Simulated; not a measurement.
Structure of molten Ge12Sb12Te30Y3 (periodic cell): The frame is taken from the liquid, at a set temperature of 1100 K (mean kinetic temperature of the stretch 1226 K), run with the CHGNet potential and a short-range wall. The volume is set by the preparation, not predicted. It is a model cell: composition and starting density were chosen by hand, and all elements were melted together. Levels lie close to the Fermi energy in this frame, and no moments were tried. The stretch lasted under a few ps.

```xyz
57
Lattice="12.2311 0.0000 0.0000 0.0000 12.2311 0.0000 0.0000 0.0000 12.2311" Properties=species:S:1:pos:R:3 pbc="T T T"
Ge     1.3488     1.4717     3.6918
Ge     0.6481     6.3843     4.6417
Ge     5.2176    12.0487     3.9308
Ge    11.1293     3.4594    11.0073
Ge     1.3807    11.5614     2.0120
Ge     7.5068     2.9514    10.4466
Ge    10.7656     1.1191     3.2622
Ge     8.4313     5.8058     1.3708
Ge     9.9525     6.9511     5.7835
Ge     5.7706     1.0015    10.7927
Ge    10.2343     9.4881     5.0821
Ge     2.9996     9.9618    10.4592
Sb     3.6116     3.6174     4.4849
Sb     9.8085     3.8298     6.3867
Sb     4.3466     5.8424     6.3846
Sb     4.7612     5.6929     9.7942
Sb     7.3995     6.2029     7.6075
Sb    11.1199    11.7910     9.5632
Sb     2.0493     0.8449    11.7487
Sb     8.9570    10.4512     3.0510
Sb     7.2386     3.4757     0.8739
Sb     4.3463     2.6696     8.9810
Sb     0.6996    10.1431     4.3920
Sb     0.9768     9.1593     0.1028
Te    11.4646     9.4498     7.5318
Te    11.6710     0.5744    12.0257
Te     7.2948     7.3546     5.0779
Te     4.1032     8.2232     8.2560
Te     5.9861    10.8657     6.1617
Te     4.9375     5.2243     0.4450
Te    10.5941     6.7986     3.0630
Te     8.0144    10.3129    10.5549
Te     4.0406     8.8409     0.1455
Te     7.4837     4.2979     3.6869
Te     2.2906     4.2892    10.1395
Te    11.5871     2.6129     8.5098
Te     7.7283     0.6818     0.2215
Te    11.7383     1.1113     5.7999
Te     1.6668     7.6221     9.1637
Te     2.3476     5.8010     2.4945
Te     1.4430     4.4977     6.1870
Te     8.3006     6.8621    11.0905
Te    10.2690     5.5456     8.5630
Te     8.4652     0.0644     8.1960
Te     3.0980     0.6994     5.4086
Te    11.4418     3.9010     2.9573
Te    10.3482     8.8347     0.9512
Te     2.9594     8.2717     4.1731
Te     6.3399     9.5825     2.6326
Te    11.9146     5.7608    11.6815
Te     1.8574    12.2100     9.1469
Te     8.3450     0.7655     4.2058
Te     3.9917     1.0223     1.6355
Te     7.2135     2.9716     7.5875
Y      8.4977     9.1708     7.6404
Y      5.4030     6.5121     3.0477
Y     10.8671     8.2239    10.3140
```

The numbers are results of PBE-D3(BJ), scalar-relativistic without spin-orbit coupling, PAW (unnamed code default set, large-core Te) (plane waves to 420 eV), not measurements. Sampling: one k-point at (1/4, 1/4, 1/4); Fermi-Dirac width 0.1 eV; no spin polarisation, though the count of electrons is odd. One k-point is coarse where levels lie close to the Fermi energy, as here: forces can move by some tenths of an eV/Å on a denser mesh.

What static pressure (without the ions' kinetic part) does the frame have on this sampling and cutoff?

1.04 GPa

Give the forces on the atoms.


```
atom     Fx     Fy     Fz
----  -----  -----  -----
Ge1   -0.27   0.81  -0.66
Ge2    0.34   0.89  -0.34
Ge3    0.36   0.29  -0.47
Ge4   -1.31  -1.19  -0.20
Ge5    0.03  -0.44  -0.25
Ge6    0.41   0.15  -0.71
Ge7    0.26   0.39  -0.29
Ge8    0.31   0.68   0.27
Ge9    0.35  -0.27  -0.18
Ge10  -0.79  -0.72  -0.50
Ge11   0.61  -0.30   0.33
Ge12  -0.63   0.49  -1.45
Sb13  -0.39  -0.31  -0.56
Sb14  -0.01  -0.48  -0.79
Sb15   0.01  -0.31  -0.08
Sb16   0.67  -0.60  -0.15
Sb17  -0.64  -0.62   0.99
Sb18  -0.12  -0.44  -1.03
Sb19   1.37   1.04  -0.09
Sb20  -0.35   0.70  -0.82
Sb21  -0.13  -0.03   0.50
Sb22  -0.03   0.47  -0.11
Sb23  -0.10   0.35   0.24
Sb24   0.44   0.28   0.64
Te25   0.66   0.22   0.45
Te26  -2.18   0.72   1.88
Te27   0.13   0.91   0.29
Te28   1.10   1.04  -0.94
Te29   0.38  -0.45   1.13
Te30   0.16  -0.37   0.17
Te31  -0.38  -0.48  -0.56
Te32   0.56  -0.70  -0.47
Te33   0.67  -0.71   1.56
Te34  -0.50  -0.40   0.17
Te35  -0.10  -0.10   0.07
Te36   0.45  -0.18   0.39
Te37   0.90  -0.51   0.84
Te38   0.12  -0.62  -0.44
Te39  -1.47  -0.53   0.38
Te40  -0.07   0.00   0.08
Te41   0.92  -0.51   0.86
Te42  -0.53   0.29  -0.62
Te43   0.02   0.42   0.70
Te44  -0.31  -0.30   0.22
Te45   0.71  -0.52   1.23
Te46  -0.05  -0.61  -0.11
Te47   0.10   0.68  -0.23
Te48  -0.36   0.14   0.36
Te49  -0.54  -0.55  -0.60
Te50   0.77   0.95   0.62
Te51   0.16  -0.17  -1.46
Te52  -1.09   0.34   0.41
Te53   0.63  -0.04   0.49
Te54   0.35   0.32  -0.49
Y55   -1.06   0.44  -0.57
Y56   -0.42   0.26  -0.09
Y57   -0.13   0.19  -0.02
```
(forces in eV/Å)
